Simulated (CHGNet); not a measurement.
# Tetragonal perovskite PbTiO₃

Level of theory: the machine-learned potential CHGNet-r²SCAN (trained on r²SCAN data).

Cell (relaxed at this level):

```xyz
5
Lattice="3.8891 0.0000 0.0000 0.0000 3.8891 0.0000 0.0000 0.0000 4.2515" Properties=species:S:1:pos:R:3 pbc="T T T"
Ti     1.9445     1.9445     2.2645
Pb     0.0000     0.0000     4.2242
O      1.9445     1.9445     0.4895
O      0.0000     1.9445     2.6204
O      1.9445     0.0000     2.6204
```

```yaml
elastic constant C11: 168 GPa
elastic constant C12: 104 GPa
elastic constant C13: 60.7 GPa
elastic constant C33: 59.6 GPa
elastic constant C44: 40.5 GPa
elastic constant C66: 61.8 GPa
```

Measured, for comparison: elastic constant C11 237 GPa, elastic constant C12 90 GPa, elastic constant C13 70 GPa, elastic constant C33 60 GPa, elastic constant C44 69 GPa, elastic constant C66 104 GPa (room temperature, not corrected to a static lattice; as tabulated in arXiv:0803.1729). Computed (rounded) less measured: elastic constant C11 -29 %, elastic constant C12 +16 %, elastic constant C13 -13 %, elastic constant C33 -0.7 %, elastic constant C44 -41 %, elastic constant C66 -41 %.

A machine-learned potential is trained on density-functional data: it inherits that level's misses and adds fitting errors of its own.

Note: the model gives imaginary modes for this phase (in the spectrum interpolated from a supercell).

Elastic constants are with the ions relaxed.
